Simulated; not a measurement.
Starting geometry of a relaxation of a model of amorphous Ti20O38, as a machine-learned potential (CHGNet) left it. It is a model cell: composition and starting density were chosen by hand, and all elements were melted together. Formal charges leave 4 electrons over.

```xyz
58
Lattice="9.0923 0.0000 0.0000 0.0000 9.0923 0.0000 0.0000 0.0000 9.0923" Properties=species:S:1:pos:R:3 pbc="T T T"
Ti     0.6433     0.0337     7.9813
Ti     2.5553     5.4755     1.3415
Ti     6.7540     2.5040     0.2992
Ti     3.3223     7.5576     8.4551
Ti     7.0330     9.0030     7.1836
Ti     1.5227     4.5215     5.2760
Ti     1.6250     8.8270     2.5092
Ti     8.9087     7.2872     4.4636
Ti     7.8914     4.4180     6.4688
Ti     3.3276     1.9498     0.1323
Ti     9.0106     6.8542     0.5405
Ti     1.7898     2.7520     3.2353
Ti     8.0037     1.3327     4.6704
Ti     5.7116     6.4002     1.8039
Ti     5.6699     8.7915     3.9779
Ti     3.2434     7.6459     5.4436
Ti     5.1009     5.2081     4.8682
Ti     0.7746     3.5625     8.7382
Ti     8.0984     4.7330     2.4612
Ti     4.2113     1.8607     5.7347
O      2.4321     7.2278     2.1873
O      5.8150     0.9097     6.2299
O      6.2363     5.1876     3.2301
O      9.0058     5.8106     5.5330
O      2.3022     2.7138     4.9783
O      0.4094     4.0907     3.6361
O      3.5357     0.0359     0.1625
O      7.7972     3.0565     5.3505
O      4.3771     7.4918     6.9531
O      0.3384     1.1866     3.5255
O      2.0343     8.4203     7.0674
O      2.5390     3.7948     0.1426
O      8.3675     7.6467     8.0018
O      3.8801     0.2828     4.6412
O      6.4853     1.2972     3.6310
O      4.7052     7.0324     4.3174
O      1.0641     1.7431     8.7233
O      2.9743     5.6272     5.4045
O      3.5487     2.0234     7.3881
O      4.9721     2.6128     0.6011
O      6.9987     0.8004     8.7923
O      2.8245     4.2637     2.7116
O      1.7278     6.5152     8.8323
O      4.2594     6.1783     0.6012
O      7.6544     3.0850     1.7570
O      8.7020     6.7306     2.7682
O      2.5225     1.3944     2.1005
O      8.6366     0.7393     6.5511
O      5.8761     8.1239     2.2590
O      7.3778     8.3137     4.9159
O      0.4932     8.6242     0.9728
O      0.4549     4.9364     1.0642
O      7.2128     5.9681     0.8950
O      1.4776     8.0576     4.4491
O      4.8244     3.4083     5.0162
O      7.7125     3.6082     8.1833
O      0.8631     4.0751     6.9790
O      6.3218     5.3751     6.1765
```

All values below come from PBE, scalar-relativistic without spin-orbit coupling (plane waves to 420 eV, PAW). Sampling: the zone centre alone; Fermi-Dirac width 0.02 eV; no spin polarisation. One k-point is coarse where levels lie close to the Fermi energy, as here: forces can move by some tenths of an eV/Å on a denser mesh. The cell may change its shape at fixed volume.

Cut-offs for bonds: Ti-Ti 3.12 Å, Ti-O 2.52 Å, O-O 1.58 Å. Two cations that share two anions don't count as bonded, nor two that share one unless they lie closer than Ti-Ti 3.04 Å.

### Question
What does the relaxation do?

### Answer
The energy falls by 8 meV/atom in 21 steps, and the largest force component goes from 0.62 to 0.015 eV/Å. The calculation finished and met its thresholds. Stress components of up to 0.4 GPa stay. Mean coordination at one set of cut-offs (metal atoms count anions alone where O, N, F or Cl are present): Ti 5.10 to 5.15, O 2.68 to 2.71. A later run seeded with moments kept them and lay lower, so this end isn't the lowest state found.

### Question
Which 6 atoms move most, and how (Å, apart from the cell's own change and a common shift)?

### Answer

```
atom     dx     dy     dz
----  -----  -----  -----
O41    0.42   0.04  -0.10
O22    0.07   0.19   0.20
O48    0.07  -0.11  -0.21
Ti1   -0.21   0.10   0.06
O40    0.10  -0.14  -0.14
O35   -0.15   0.05   0.11
```
